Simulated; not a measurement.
**Response to strain in HfS2**

Take HfS₂ in the CdI2 type structure (space group P-3m1, No. 164; a = 3.6057 Å, c = 5.7676 Å; layered, stacked along the Cartesian z axis) as the base. Axes: x lies along a and z along c of the hexagonal cell.

Strains are applied to the cell and any free atomic positions relax.

The values are results of DFT with PBE-D3(BJ), PAW potentials and a 420 eV plane-wave cutoff, spin-orbit coupling left out, not measurements.

Candidates:
(a) uniaxial strain ε_xx = +3.00 %
(b) uniaxial strain ε_xx = +2.00 %
(c) uniaxial strain ε_xx = −1.00 %
(d) uniaxial strain ε_xx = −1.50 %

Base values:

```
Property   Result
--------  -------
Band gap  0.85 eV
```

Question: Order them by band gap, highest first.

Answer: (a) uniaxial strain ε_xx = +3.00 % (0.94 eV), (b) uniaxial strain ε_xx = +2.00 % (0.91 eV), (c) uniaxial strain ε_xx = −1.00 % (0.79 eV), (d) uniaxial strain ε_xx = −1.50 % (0.76 eV)

With Hf present, leaving out spin-orbit coupling can change the band edges. Stability against distortions was not tested.
